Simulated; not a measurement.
Consider the formation energy of the neutral As_Ga + Ga_As in GaAs (zinc blende, F-43m). Reaction: 8 GaAs (zinc blende) → cell A.

Cell A: a supercell of 16 sites of GaAs (zinc blende, F-43m) with As on a Ga site (1 Ga at 2.52 Å and 3 As at 2.55 Å); Ga on an As site (3 Ga at 2.41 Å and 1 As at 2.52 Å); the closest two of these centres are 2.5 Å apart; spin state with PBE: run without spin, k-point mesh 5×5×5.
```xyz
16
Lattice="8.1262 0.0000 0.0000 4.0631 7.0375 0.0000 4.0631 2.3458 6.6350" Properties=species:S:1:pos:R:3 pbc="T T T"
As     0.1222     0.0706     0.0499
Ga     2.1783     1.2577     0.8893
Ga    14.1635     8.1773     3.2880
As     4.0257     2.3242     4.1379
Ga    14.1635     5.8257     6.6136
As     4.0257     4.6759     0.8120
Ga    12.1971     4.7227     3.3394
As     6.0908     5.8742     4.1537
Ga    12.1269     9.3531     6.6136
As     6.0623     1.1484     0.8120
Ga    10.1885     8.2017     3.3394
As     8.1326     2.3377     4.1537
Ga    10.1885     5.8824     6.6195
As     8.1326     4.6954     0.8194
Ga     8.0906     4.6711     3.3030
As    10.1298     5.8484     4.1355
```

Reference: GaAs (zinc blende, F-43m), 16 atoms in the cell, a perfect crystal on lattice vectors that match the other cells', k-point mesh 5×5×5 on the run's own vectors.

Computed with an electronic-structure code (plane waves, PAW), its PAW set soft_1, cutoff 420 eV. The structures are at rest with PBE, within the held lattices. Neutral cells; Fermi-Dirac smearing of at most 0.05 eV in the solids, energies taken to zero width. A dispersion term (D3(BJ), or D4 for r2SCAN) was computed beside these levels and is taken off wherever the name lacks it. Static lattices, no vibrational contributions. Cells are local rest points, mostly with their start's symmetry. No correction for cell size. The cell is small for its defects, so this is an ordered compound on the host's lattice rather than an isolated defect. Cell A has symmetry R3m and got no random move, so less symmetric positions, which may lie lower, weren't tried.

Problem. What value does PBE give?

Solution. 2.15 eV, for 8 GaAs (zinc blende) → cell A.

The program is a quantum-chemistry and plane-wave code.
